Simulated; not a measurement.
Consider the formation energy of SiCO4 (I-4) from the elements. Reaction: C (graphite) + Si (diamond) + 2 O2 (gas) → SiCO4 (I-4). A negative value means that the right-hand side lies lower. The value is per atom of the solid.

SiCO4 (I-4), 6 atoms in the cell; this is a structure built by hand that this text hasn't matched to a measured one, k-point mesh 12×12×12 on the run's own vectors.
```
CELL_PARAMETERS angstrom
      4.36995     0.00000     0.00000
      0.00000     4.36995     0.00000
     -2.18497    -2.18497     3.29005
ATOMIC_POSITIONS crystal
  Si 0.00000 0.00000 0.00000
  C  0.25000 0.75000 0.50000
  O  0.27980 0.41353 0.26339
  O  0.98359 0.84986 0.26339
  O  0.15014 0.72020 0.73661
  O  0.58647 0.01641 0.73661
```

C (graphite, P6₃/mmc), 4 atoms in the cell, k-point mesh 18×18×6 on the run's own vectors. Conventional cell: a = 2.4650 Å, b = 2.4650 Å, c = 6.7419 Å, α = 90.00°, β = 90.00°, γ = 120.00°.

Si (diamond, Fd-3m), 2 atoms in the cell, k-point mesh 10×10×10 on the run's own vectors. Conventional cell: a = b = c = 5.421 Å, α = β = γ = 90.00°.

An isolated O2 molecule (triplet) in a box of 11 × 11 × 13 Å.

All numbers come from an electronic-structure code, plane waves with PAW, the program's default PAW set, cutoff 420 eV, 500 eV for r2SCAN. The structures are at rest with PBE+D3(BJ); other levels are single points on them. HSE06 runs on coarser k-point meshes, mended by the PBE difference between the two meshes. Some cells are metallic or hold partly filled levels, where a hybrid on a coarse mesh is less sure. Neutral cells; Fermi-Dirac smearing of at most 0.05 eV in the solids, energies taken to zero width. The lattices are those relaxed with PBE+D3(BJ), so at other levels the solids can be strained, which adds to the spread. A dispersion term (D3(BJ), or D4 for r2SCAN) was computed beside these levels and is taken off wherever the name lacks it. Static lattices, no vibrational contributions. The structures are the rest points that the relaxations reached, not proven lowest.

Question: Give the value at the level PBE.

Answer: -1.79 eV/atom, for C (graphite) + Si (diamond) + 2 O2 (gas) → SiCO4 (I-4).

Question: List the value at the remaining levels and say how far they part.

Answer: 
```tsv
Method	value (eV/atom)	less PBE
r2SCAN	-1.95	-0.16
r2SCAN+D4	-1.98	-0.19
HSE06	-1.91	-0.12
```

The levels shown span 0.19 eV/atom, from r2SCAN+D4 (-1.98) to PBE (-1.79).
